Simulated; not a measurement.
Take a 12-atom supercell of W in the bcc (W type) structure (space group Im-3m, No. 229; a = 3.184 Å) at its relaxed geometry as the base.

The values are results of PBE, no spin-orbit coupling, not measurements.

For the base:

The pressure is 0.1 GPa and the mean distance from the defect site to its nearest host atoms comes out as 2.76 Å.

Modification: one W atom is replaced by Pd, atoms relaxed at fixed cell, starting from a slightly rattled geometry.

**Question.** Predict the new largest displacement of a host atom from its site in the perfect cell.

**Answer.** The largest displacement of a host atom from its site in the perfect cell comes out as 0.05 Å.

**Question.** Estimate the effect on the pressure.

**Answer.** The pressure decreases by 0.9 GPa (0.1 GPa → -0.8 GPa).

**Question.** What does the calculation give for the mean distance from the defect site to its nearest host atoms after the change?

**Answer.** The mean distance from the defect site to its nearest host atoms rises by 0.01 Å to 2.77 Å.

The cell is small, so the values are those of an ordered compound at a high defect concentration; dilute-limit values will differ. All final runs are without spin polarisation. The defect cell is not spin-polarised.
